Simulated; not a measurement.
A zone-centre phonon calculation of CsGeI3 (Cm, 5 atoms in the cell) with the program.

Computed with LDA (PW92), default PAW files made with PBE (plane waves).

```
CsGeI3
1.0
    4.36642    -4.23686     0.00000
    4.36642     4.23686     0.00000
   -0.32524     0.00000     6.13785
Cs Ge I
1 1 3
Direct
  0.91099   0.91099   0.58661
  0.37265   0.37265   0.13414
  0.41162   0.41162   0.58077
  0.91993   0.40881   0.09324
  0.40881   0.91993   0.09324
```

Reference input (self-consistent single point, DFT, LDA (PW92), plane waves, default PAW files made with PBE): basis.ecutwfc = 30.9 Ry; kpoints.mp_grid.grid = 3 3 3; hamiltonian.xc = lda; hamiltonian.pseudopotentials = {kind: paw} (the program's default PAW files); scf.occupations.method = fixed. This run's input differs from it in these lines:

Input:
```diff
@@ -12,3 +12,3 @@
 basis:
-  ecutwfc: 30.9 Ry
+  ecutwfc: 26.1 Ry
 kpoints:
@@ -20,6 +20,6 @@
   occupations: { method: fixed }
-output:
-  forces: true
-  eigenvalues: true
-  stress: true
+phonons:
+  method: dfpt
+  dielectric: true
+  rigid_motions: translations
```

Log, with long lists cut:

```
SCF iter   1: F=—  HF=-31792.206704 eV  |F-HF|=—  |Δ(HF+E_count)|=         —  Δρ=3.68e-3  dr2=2.45e-2  ethr=1.77e-3  ⟨swp⟩=5.1  Hψ=2079  notcnv=0  defer=76
all-band conjugate gradients solve this SCF's bands
preconditioner: auto → Resta (q_TF=auto, 2.263 Å⁻¹)
SCF iter   2: F=—  HF=-31792.196602 eV  |F-HF|=—  |Δ(HF+E_count)|=   1.01e-2  Δρ=2.13e-3  dr2=7.02e-3  ethr=3.31e-5  ⟨swp⟩=3.0  Hψ=1106  notcnv=0  defer=84
   [... lines left out ...]
SCF iter   7: F=—  HF=-31792.195534 eV  |F-HF|=—  |Δ(HF+E_count)|=   1.93e-6  Δρ=5.29e-6  dr2=1.31e-7  ethr=2.11e-9  ⟨swp⟩=2.0  Hψ=906  notcnv=0  defer=80
SCF iter   8: F=—  HF=-31792.195534 eV  |F-HF|=—  |Δ(HF+E_count)|=   1.57e-8  Δρ=1.31e-6  dr2=5.77e-9  ethr=1.77e-10  ⟨swp⟩=2.0  Hψ=1105  notcnv=0  defer=80
SCF iter   9: F=—  HF=-31792.195534 eV  |F-HF|=—  |Δ(HF+E_count)|=  1.13e-10  Δρ=4.65e-7  dr2=5.06e-10  ethr=7.80e-12  ⟨swp⟩=2.0  Hψ=1091  notcnv=0  defer=80
SCF iter  10: F=-31792.195534 eV  HF=-31792.195534 eV  |F-HF|=3.64e-12  |Δ(HF+E_count)|=  6.18e-11  Δρ=9.08e-8  dr2=1.77e-11  ethr=1.00e-12  ⟨swp⟩=18.8  Hψ=4860  notcnv=0
SCF 1 converged in 10 iterations: F = -31792.195534 eV  dr2 = 1.77e-11
DFPT response loops at q = (0, 0, 0) (fractional): preconditioner auto → Resta (q_TF=auto, 2.263 Å⁻¹)  ε∞=4.6 (no band partly filled) …
DFPT response loops at Γ: preconditioner auto → Resta (q_TF=auto, 2.263 Å⁻¹)  ε∞=4.6 (no band partly filled) …
── the response to a field inside a basis, on 8×8×8 k-points: an SCF that follows is theirs, and a resumed run solves both again ──
Crystal: 5 atoms, lattice volume = 227.100 Å³
   [... lines left out ...]
WARN: field response: inside a basis, on 8×8×8 points, no mesh in reach settles it …
WARN: field response: ε∞ stands inside a basis, on 8×8×8 points …
Free energy (F): -31792.195534 eV
Fermi energy:    3.328663 eV
   [... lines left out ...]
        -18.26      1             0.4084
          3.95      1             0.4298
         19.52      1             0.1234
   [... 9 lines left out ...]
  optical modes at Γ + LO–TO along q̂ = [0.0000, 0.0000, 1.0000]:
      ω (cm⁻¹)  modes    IR ((D/Å)²/amu)
        -15.83      1             0.4230
          5.12      1             0.4315
         19.45      1             0.1687
   [... 9 lines left out ...]
```

The run's two self-consistent calculations took 16 iterations in all.

Summary of the result:
| Item | Result |
|---|---|
| Free energy E − TS (on the zero of these files) | -31792.1955 eV |
| Top of the valence band (on the code's own zero) | 3.33 eV |
| Gap on the 3×3×3 mesh, which misses the zone corner, where halide perovskites have their smallest gap (so far too wide) | 2.78 eV |
| Zone-centre frequencies (cm⁻¹; negative means imaginary) | -18, 0, 0, 0, 4, 5, 31, 37, 38, 58, 59, 69, 116, 121, 138 |
| ε∞ from a response solved on 8×8×8 k-points, not converged with the mesh (xx, yy, zz) | 5.98, 6.15, 5.70 |
| Born charges from the same response (mean of the diagonal, e) | Cs 1.38, Ge 3.36, I -1.51, I -1.62, I -1.62 |

The starting cell comes from a database of computed structures (which also holds hypothetical and non-ambient phases and stackings), without a prior relaxation at this level. Forces of up to 0.19 eV/Å remain on the atoms at the reference settings, so the imaginary mode and the softest ones don't tell whether the relaxed crystal is stable. Its lattice was rescaled by up to half a per cent. Spin-orbit coupling is off. The cutoff lies below the one recommended for these files. The frequencies listed for the zone centre hold no LO-TO term. They and the free energy come from the coarse 3×3×3 mesh and aren't converged with it.

Cost on one core of a shared machine: roughly 7 min.
